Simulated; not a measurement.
## Ge/AlAs (001) superlattice on Ge, mixed-cation interfaces in a c2x2 pattern

A (001) superlattice of 6 double layers of Ge and 6 of AlAs (Ge in the diamond structure, AlAs in zinc blende), in-plane lattice that of Ge; at each interface one plane holds the two cations half and half, in a c2x2 pattern; the cell holds Al24Ge48As24.

All values below come from PBE (plane waves to 420 eV, PAW). No spin–orbit coupling; PBE gaps are too small against experiment. Its k-point mesh 4×4×1, Fermi–Dirac width 0.01 eV.

- period: 34.38 Å
- in-plane lattice vector: 8.155 Å
- strain of bulk AlAs held on this lattice, in plane and along the normal: +0.66 %, then -0.64 %
- PBE gap of the superlattice over the mesh and listed points off it: under 0.05 eV

```yaml
crystal:
  lattice:
    - [8.15530, 0.00000, 0.00000]
    - [0.00000, 8.15530, 0.00000]
    - [0.00000, 0.00000, 34.37771]
  atoms:
    - { symbol: Al, position: [0.00000, 0.00000, 0.99952] }
    - { symbol: Ge, position: [0.00000, 0.50000, 0.00272] }
    - { symbol: Ge, position: [0.50000, 0.00000, 0.00272] }
    - { symbol: Al, position: [0.50000, 0.50000, 0.99952] }
    - { symbol: Ge, position: [0.24425, 0.00000, 0.04191] }
    - { symbol: Ge, position: [0.25575, 0.50000, 0.04191] }
    - { symbol: Ge, position: [0.75575, 0.00000, 0.04191] }
    - { symbol: Ge, position: [0.74425, 0.50000, 0.04191] }
    - { symbol: Ge, position: [0.25000, 0.25000, 0.08372] }
    - { symbol: Ge, position: [0.25000, 0.75000, 0.08372] }
    - { symbol: Ge, position: [0.75000, 0.25000, 0.08372] }
    - { symbol: Ge, position: [0.75000, 0.75000, 0.08372] }
    - { symbol: Ge, position: [0.00000, 0.24848, 0.12562] }
    - { symbol: Ge, position: [0.00000, 0.75152, 0.12562] }
    - { symbol: Ge, position: [0.50000, 0.25152, 0.12562] }
    - { symbol: Ge, position: [0.50000, 0.74848, 0.12562] }
    - { symbol: Ge, position: [0.00000, 0.00000, 0.16764] }
    - { symbol: Ge, position: [0.00000, 0.50000, 0.16712] }
    - { symbol: Ge, position: [0.50000, 0.00000, 0.16712] }
    - { symbol: Ge, position: [0.50000, 0.50000, 0.16764] }
    - { symbol: Ge, position: [0.25034, 0.00000, 0.20927] }
    - { symbol: Ge, position: [0.24966, 0.50000, 0.20927] }
    - { symbol: Ge, position: [0.74966, 0.00000, 0.20927] }
    - { symbol: Ge, position: [0.75034, 0.50000, 0.20927] }
    - { symbol: Ge, position: [0.25000, 0.25000, 0.25111] }
    - { symbol: Ge, position: [0.25000, 0.75000, 0.25111] }
    - { symbol: Ge, position: [0.75000, 0.25000, 0.25111] }
    - { symbol: Ge, position: [0.75000, 0.75000, 0.25111] }
    - { symbol: Ge, position: [0.00000, 0.25034, 0.29295] }
    - { symbol: Ge, position: [0.00000, 0.74966, 0.29295] }
    - { symbol: Ge, position: [0.50000, 0.24966, 0.29295] }
    - { symbol: Ge, position: [0.50000, 0.75034, 0.29295] }
    - { symbol: Ge, position: [0.00000, 0.00000, 0.33458] }
    - { symbol: Ge, position: [0.00000, 0.50000, 0.33510] }
    - { symbol: Ge, position: [0.50000, 0.00000, 0.33510] }
    - { symbol: Ge, position: [0.50000, 0.50000, 0.33458] }
    - { symbol: Ge, position: [0.24848, 0.00000, 0.37660] }
    - { symbol: Ge, position: [0.25152, 0.50000, 0.37660] }
    - { symbol: Ge, position: [0.75152, 0.00000, 0.37660] }
    - { symbol: Ge, position: [0.74848, 0.50000, 0.37660] }
    - { symbol: Ge, position: [0.25000, 0.25000, 0.41850] }
    - { symbol: Ge, position: [0.25000, 0.75000, 0.41850] }
    - { symbol: Ge, position: [0.75000, 0.25000, 0.41850] }
    - { symbol: Ge, position: [0.75000, 0.75000, 0.41850] }
    - { symbol: Ge, position: [0.00000, 0.24425, 0.46031] }
    - { symbol: Ge, position: [0.00000, 0.75575, 0.46031] }
    - { symbol: Ge, position: [0.50000, 0.25575, 0.46031] }
    - { symbol: Ge, position: [0.50000, 0.74425, 0.46031] }
    - { symbol: Al, position: [0.00000, 0.00000, 0.50271] }
    - { symbol: Ge, position: [0.00000, 0.50000, 0.49950] }
    - { symbol: Ge, position: [0.50000, 0.00000, 0.49950] }
    - { symbol: Al, position: [0.50000, 0.50000, 0.50271] }
    - { symbol: As, position: [0.25302, 0.00000, 0.54416] }
    - { symbol: As, position: [0.24698, 0.50000, 0.54416] }
    - { symbol: As, position: [0.74698, 0.00000, 0.54416] }
    - { symbol: As, position: [0.75302, 0.50000, 0.54416] }
    - { symbol: Al, position: [0.25000, 0.25000, 0.58549] }
    - { symbol: Al, position: [0.25000, 0.75000, 0.58549] }
    - { symbol: Al, position: [0.75000, 0.25000, 0.58549] }
    - { symbol: Al, position: [0.75000, 0.75000, 0.58549] }
    - { symbol: As, position: [0.00000, 0.24819, 0.62687] }
    - { symbol: As, position: [0.00000, 0.75181, 0.62687] }
    - { symbol: As, position: [0.50000, 0.25181, 0.62687] }
    - { symbol: As, position: [0.50000, 0.74819, 0.62687] }
    - { symbol: Al, position: [0.00000, 0.00000, 0.66862] }
    - { symbol: Al, position: [0.00000, 0.50000, 0.66800] }
    - { symbol: Al, position: [0.50000, 0.00000, 0.66800] }
    - { symbol: Al, position: [0.50000, 0.50000, 0.66862] }
    - { symbol: As, position: [0.25049, 0.00000, 0.70971] }
    - { symbol: As, position: [0.24951, 0.50000, 0.70971] }
    - { symbol: As, position: [0.74951, 0.00000, 0.70971] }
    - { symbol: As, position: [0.75049, 0.50000, 0.70971] }
    - { symbol: Al, position: [0.25000, 0.25000, 0.75111] }
    - { symbol: Al, position: [0.25000, 0.75000, 0.75111] }
    - { symbol: Al, position: [0.75000, 0.25000, 0.75111] }
    - { symbol: Al, position: [0.75000, 0.75000, 0.75111] }
    - { symbol: As, position: [0.00000, 0.25049, 0.79251] }
    - { symbol: As, position: [0.00000, 0.74951, 0.79251] }
    - { symbol: As, position: [0.50000, 0.24951, 0.79251] }
    - { symbol: As, position: [0.50000, 0.75049, 0.79251] }
    - { symbol: Al, position: [0.00000, 0.00000, 0.83360] }
    - { symbol: Al, position: [0.00000, 0.50000, 0.83423] }
    - { symbol: Al, position: [0.50000, 0.00000, 0.83423] }
    - { symbol: Al, position: [0.50000, 0.50000, 0.83360] }
    - { symbol: As, position: [0.24819, 0.00000, 0.87536] }
    - { symbol: As, position: [0.25181, 0.50000, 0.87536] }
    - { symbol: As, position: [0.75181, 0.00000, 0.87536] }
    - { symbol: As, position: [0.74819, 0.50000, 0.87536] }
    - { symbol: Al, position: [0.25000, 0.25000, 0.91674] }
    - { symbol: Al, position: [0.25000, 0.75000, 0.91674] }
    - { symbol: Al, position: [0.75000, 0.25000, 0.91674] }
    - { symbol: Al, position: [0.75000, 0.75000, 0.91674] }
    - { symbol: As, position: [0.00000, 0.25302, 0.95806] }
    - { symbol: As, position: [0.00000, 0.74698, 0.95806] }
    - { symbol: As, position: [0.50000, 0.24698, 0.95806] }
    - { symbol: As, position: [0.50000, 0.75302, 0.95806] }
```
